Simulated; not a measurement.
**Sc-slab (√3×√3) on GaN-ML (√3×√3), started at antiparallel, no shift (the planes next to the gap being Ga/N below and Sc above; GaN-ML a predicted or substrate-bound sheet, here free; layers strained to one cell); the local minimum reached from a spacing of 2.1 Å, and another start can end elsewhere**

Computed with PBE+D3(BJ) (plane waves to 420 eV, PAW). Spin–orbit coupling is left out. Its k-point mesh 9×9×1, Fermi–Dirac width 0.05 eV. A dipole correction is on.

- gap between facing atomic planes: 2.19 Å
- step of the vacuum level across the stack (top less bottom): -0.10 eV
- in-plane strain of Sc-slab against the same thin slab relaxed alone: -1.0 %
- interaction energy of the frozen layers: -130.4 meV/Å²
- interaction energy without the D3 term at this geometry: -91.9 meV/Å²
- work functions of the lower and upper faces: 3.69 and 3.60 eV
- estimate of the barrier from a rigid shift of the sheet's edges: withheld, since binding this strong or this close can mix the sheet's bands with the metal's
- work function of the free Sc-slab face: 3.71 eV
- electron barrier by the Schottky–Mott rule, from the layers frozen as in the stack: 0.93 eV

```
CELL_PARAMETERS angstrom
      5.55477     0.00000     0.00000
     -2.77738     4.81057     0.00000
      0.00000     0.00000    28.75000
ATOMIC_POSITIONS crystal
  Ga 0.33333 0.33333 0.32647
  Ga 0.66667 0.00000 0.32647
  Ga 0.00000 0.66667 0.32647
  N  0.33333 0.00000 0.32158
  N  0.66667 0.66667 0.32158
  N  0.00000 0.33333 0.32158
  Sc 0.66667 0.66667 0.40277
  Sc 0.00000 0.33333 0.40277
  Sc 0.33333 0.00000 0.40277
  Sc 0.66667 0.00000 0.49532
  Sc 0.00000 0.66667 0.49532
  Sc 0.33333 0.33333 0.49532
  Sc 0.66667 0.66667 0.58632
  Sc 0.00000 0.33333 0.58632
  Sc 0.33333 0.00000 0.58632
  Sc 0.66667 0.00000 0.67449
  Sc 0.00000 0.66667 0.67449
  Sc 0.33333 0.33333 0.67449
```
